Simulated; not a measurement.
A (0001) superlattice of 6 layers of MgO and 6 of ZnO (both in the wurtzite type), in-plane lattice that of GaN strained by +3 %; the cell holds Mg6O12Zn6 (MgO held in this type, which need not be the stable form). The layers are 15.4 Å (MgO) and 15.7 Å (ZnO) thick, and the averaged potential energy of an electron has a slope of +3.2 MV/cm × e in MgO.

The numbers are results of PBE (plane waves to 420 eV, PAW), not measurements. Scalar-relativistic, without spin–orbit coupling. Its k-point mesh 9×9×1, Fermi–Dirac width 0.01 eV.

Question: What slope does periodicity ask of ZnO, and what drop builds up across MgO?

Answer: The potential must return over a period, so the slope in ZnO is −(+3.2) × 15.4 / 15.7 = -3.1 MV/cm × e if the steps at the two interfaces cancel; the supercell shows -2.9. The drop across MgO is 0.49 eV.
